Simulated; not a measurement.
Substrate model: C(111) 1x1 surface, 12 top atoms, 3 bilayers, bottom bilayer H-capped and fixed, every top atom capped by H; cell 7.5 x 8.7 Å; two neighbouring H replaced by OH; about 5 Å thick over the host's atoms, 36 atoms held. Method: PBE-D3(BJ) (plane waves to 420 eV, PAW). Sampling: 2x1x1 k points. The slab states were run without spin polarisation. A thicker slab, a larger cell or a denser mesh can move such energies by a tenth of an eV or more. No zero-point or entropy terms are included. Each state was relaxed from one prepared geometry.

End state of this step: H2O attacks the fragment of B2H6 (once exchanged) and H2 forms. Atoms near the product:

```
atom   x (Å)  y (Å)   z (Å)
-----  -----  -----  ------
H(14)  7.544  8.702   7.810
H(61)  3.795  6.581   7.807
H(76)  5.033  8.707   7.813
H(93)  6.289  6.528   7.810
B(a0)  2.902  4.956   9.333
B(a1)  1.658  5.541  10.533
H(a2)  2.116  4.366  10.422
H(a3)  2.203  6.223   9.619
H(a5)  5.620  7.835  10.615
H(a6)  0.493  5.485  10.263
H(a7)  2.061  5.965  11.582
O(b0)  4.230  5.052   9.685
H(b1)  6.180  7.348  10.486
H(b2)  4.371  5.499  10.534
```

### Question
What energy does it take to move H2 into the gas, one a cell, with the surface relaxed behind it, and what are its closest contacts before it leaves?

### Answer
0.08 eV. Its closest contacts to the rest of the cell: H(b1)...H(b2) 2.59 Å, H(b1)...H(a6) 2.64 Å, H(a5)...H(b2) 2.65 Å.
